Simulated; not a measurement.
Take AgI (space group P6_3mc, No. 186; a = 4.4352 Å, c = 14.6108 Å; layered, stacked along the Cartesian z axis) as the base.

Levels (PAW): PBE-D3(BJ) (420 eV, no spin-orbit coupling); r2SCAN (500 eV, scalar-relativistic without spin-orbit coupling).

The geometry is relaxed with PBE-D3(BJ).

- PBE-D3(BJ) gap character = direct at Γ
- PBE-D3(BJ) band gap = 1.45 eV
- PBE-D3(BJ) width of the top valence band = 0.74 eV

Problem. Predict the gap character, band gap and width of the top valence band from r2SCAN.

Solution. The gap character remains direct at Γ; the band gap goes up by 0.45 eV, from 1.45 eV to 1.90 eV; the width of the top valence band goes up by 0.03 eV, from 0.74 eV to 0.77 eV.

Single points use the geometry relaxed with PBE-D3(BJ). Spin-orbit coupling, missing from the scalar runs, can matter with I. No phonon test of stability was made.
